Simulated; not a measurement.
Density of states of SrF2 (Fm-3m) below the valence band maximum, the program with PBEsol, rigid bands; cell volume 47.7 Å³.

(energy from edge (eV), 10⁻³ states/eV/cell): (0.006, 565); (0.031, 1380); (0.056, 2160); (0.081, 12200); (0.106, 14300); (0.131, 12900); (0.156, 12100); (0.181, 12200); (0.206, 14300); (0.231, 14900); (0.256, 11400); (0.281, 8870); (0.319, 7420); (0.344, 7190); (0.369, 7100); (0.394, 7110); (0.419, 7310); (0.444, 7950); (0.469, 7380); (0.494, 6440); (0.519, 6480); (0.544, 6730); (0.569, 6220); (0.594, 5680)

What effective density of states at 300 K does this give (∫ g(E) exp(−E/k_BT) dE, both spins, divided by the cell's size)?

1.0e21 cm⁻³, a density-of-states mass of 11.7 mₑ, valleys and band degeneracy included.

Spin-orbit coupling is left out; where it splits the top of the valence band, N_v and the p-type Seebeck coefficient come out somewhat high without it. Geometry: cell and atoms relaxed with PBEsol.
